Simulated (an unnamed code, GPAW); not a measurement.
An unnamed-code input for a self-consistent single point of GaAgSe₂ (I-42d, 8 atoms in the cell) (DFT, PBE, plane waves, default PAW files):

Unnamed-code input:
```yaml
crystal:
  lattice:
    - [-2.992350, 2.992350, 5.548845]
    - [2.992350, -2.992350, 5.548845]
    - [2.992350, 2.992350, -5.548845]
  atoms:
    - { symbol: Ga, position: [0.250000, 0.750000, 0.500000] }
    - { symbol: Ga, position: [0.500000, 0.500000, 0.000000] }
    - { symbol: Ag, position: [0.000000, 0.000000, 0.000000] }
    - { symbol: Ag, position: [0.750000, 0.250000, 0.500000] }
    - { symbol: Se, position: [0.593360, 0.625000, 0.468360] }
    - { symbol: Se, position: [0.375000, 0.843360, 0.968360] }
    - { symbol: Se, position: [0.156640, 0.125000, 0.531640] }
    - { symbol: Se, position: [0.875000, 0.406640, 0.031640] }
kpoints:
  mp_grid: { grid: [3, 3, 3] }
hamiltonian:
  xc: pbe
  pseudopotentials: { kind: paw }
scf:
  occupations: { method: fermi_dirac, width: 0.05 }
output:
  forces: true
  eigenvalues: true
  stress: true
```

Task: Give the GPAW input for the same structure, mesh, smearing and functional.

Result: One input that does it (others would too):

```python
from ase import Atoms
from ase.units import GPa
from gpaw import GPAW, PW, FermiDirac

atoms = Atoms(['Ga', 'Ga', 'Ag', 'Ag', 'Se', 'Se', 'Se', 'Se'],
              cell=[[-2.992350, 2.992350, 5.548845],
                    [2.992350, -2.992350, 5.548845],
                    [2.992350, 2.992350, -5.548845]],
              positions=[[2.992350, 0.000000, 2.774423],
                         [0.000000, 0.000000, 5.548845],
                         [0.000000, 0.000000, 0.000000],
                         [0.000000, 2.992350, 2.774423],
                         [1.496175, 1.306819, 4.161634],
                         [4.299169, 1.496175, 1.387211],
                         [1.496175, 1.685531, -1.387211],
                         [-1.306819, 1.496175, 6.936056]],
              pbc=True)

calc = GPAW(mode=PW(550),
            xc='PBE',
            kpts=(3, 3, 3),
            occupations=FermiDirac(0.05),
            nbands=-4,
            convergence={'bands': -2},
            symmetry={'symmorphic': False, 'tolerance': 0.0005},
            maxiter=120,
            txt='-')

atoms.calc = calc

energy = atoms.get_potential_energy()
print('Energy (eV):', round(energy, 6))
forces = atoms.get_forces()
print('Forces (eV/Ang):')
print(forces.round(5))
stress = atoms.get_stress()
print('Stress (GPa, Voigt):', (stress / GPa).round(4))
```

Basis, cutoffs, solver keys and any potentials are the target program's own. This input uses DFT PBE, plane waves, GPAW PAW datasets PBE (gpaw-data 1.0.1).

The starting cell comes from a database of computed structures (which also holds hypothetical and non-ambient phases and stackings), without a prior relaxation at this level.
